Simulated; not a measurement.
**Cl on the 1x1 (0001) surface of TiB2 (cut with top plane Ti), one in a 1x1 cell, started at the site 'over B at depth 1.5 Å'**

Calculation: PBE (plane waves to 420 eV, PAW).

Slab: 11 atoms, 9.6 Å thick at the start under the adsorbate (thin: gaps and levels are the slab's own); k 10x10x1, smearing 0.1 eV, dipole-corrected; 4 atoms held, the rest relaxed; start symmetry kept, larger cells not searched; no spin, no spin-orbit, no U, no dispersion correction. At the end it is bonded to Ti. In PBE it is, or lies within 0.03 eV of, the lowest of the starts that converged.

| Item | Result |
|---|---|
| adsorption energy against ½ Cl2(g) | -3.29 eV |
| work function of the top face | 4.01 eV |
| change of the work function | -0.64 eV |
| change of the step from the bottom to the top vacuum level, against the clean slab | -0.64 eV |
| energy released by relaxation | 0.45 eV |
| height of the binding atom over the mean of the host atoms within 0.3 Å of the top one | 1.702 Å |
| nearest host atoms of the binding atom | Ti at 2.44 Å, B at 3.27 Å, B at 3.70 Å |
| largest move of a host atom | 0.03 Å |
| cost | around 30 core-seconds (rough) |

A negative adsorption energy means that the adsorbate is more stable on the surface than in its reference.
